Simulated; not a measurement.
## A computed series for As: stacking variants

Base system: As in the A7 type structure (space group R-3m, No. 166; a = 3.7611 Å, c = 10.7335 Å (hexagonal axes); layered).

Each stacking is fully relaxed; shifts [u, v] are in units of the layer's in-plane vectors (at 120° in hexagonal layers), while a₁, a₂ are such vectors taken at 60°.

Level of theory: r2SCAN+rVV10, without spin-orbit coupling.

Before the change:

The band gap is zero.

Q: The aim is a band gap between 0.29 eV and 0.34 eV. Which of these changes reaches it?
(A) one layer a cell, next layer shifted by [0, 0], start P-3m1
(B) two layers a cell, second shifted by (a₁+a₂)/3, start P-3m1
(C) two layers a cell, second turned by 180° and shifted by 2(a₁+a₂)/3, start P6_3/mmc

A: B, two layers a cell, second shifted by (a₁+a₂)/3, start P-3m1. It gives 0.33 eV; two layers a cell, second turned by 180° and shifted by 2(a₁+a₂)/3, start P6_3/mmc gives 0.99 eV; one layer a cell, next layer shifted by [0, 0], start P-3m1 gives zero. Changes not listed may reach it too

Whether these cells are dynamically stable was not tested.
